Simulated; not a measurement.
Here is the system:

```
CdSe
1.0
    0.00372     3.01535     3.15012
    3.14021     0.02200     3.13184
    3.14237     2.99924     0.01983
Se Cd
1 1
Direct
  0.74898   0.75142   0.75113
  0.00102   0.99858   0.99887
```

No spin polarisation.

All numbers come from plane-wave PAW DFT at the PBE level (unnamed code 420 eV), no spin-orbit coupling, earlier PAW set. k-mesh 9×9×9 (Γ-centred); smearing 0.05 eV (Fermi–Dirac).

**Question.** Predict the band gap and hole mass.

**Answer.** 
* **Band gap**: 0.42 eV
* **Hole mass (principal values)**: 0.048, 0.71, 0.90 mₑ (at Γ)

The cells carry an imposed strain or load. Masses are band curvatures over ±0.01 Å⁻¹ around the edge. Whether these cells are dynamically stable was not tested. The cell was made from CdSe in the zinc blende structure (space group F-43m, No. 216) by this change: strain tensor (xx, yy, zz, yz, xz, xy) = (+1.33, −3.29, +1.06, +0.62, +0.03, +0.10) %.
